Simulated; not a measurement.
Start from KTaO3 in the cubic perovskite structure (space group Pm-3m, No. 221; a = 3.985 Å). Axes: x, y, z lie along the cube axes.

Level of theory: Kohn–Sham DFT with the PBEsol functional, run with PAW and 420 eV plane waves, no spin-orbit coupling.

Before the change:

| Quantity | Result |
|---|---|
| Band gap | 2.14 eV |
| Smallest direct gap | 2.75 eV |
| Pressure | 0.00 GPa |
| Shortest interatomic distance | 1.993 Å |

Perturbation: uniaxial strain ε_zz = +3.00 %, all other strain components held at zero, atoms relaxed at fixed cell within the non-polar P4/mmm symmetry.

Question: What does the calculation give for the band gap after the change?

Answer: The band gap decreases by 0.093 eV, from 2.14 eV to 2.04 eV.

Question: Estimate the effect on the smallest direct gap.

Answer: The smallest direct gap decreases by 0.10 eV (2.75 eV → 2.65 eV).

Question: Predict the new pressure.

Answer: The pressure (mean of the normal stresses, compression positive) goes from zero to -5.31 GPa.

Question: How does this affect the energy relative to the base?

Answer: The energy grows by 15 meV/atom.

With Ta present, leaving out spin-orbit coupling can change the band edges. Gaps are read on the SCF mesh and a high-symmetry path. In the strained cell, symmetry keeps Ta at the centre of its octahedron, so a polar shift along z, which would change the gap and the Ta–O distances, could not appear. Whether these cells are dynamically stable was not tested.
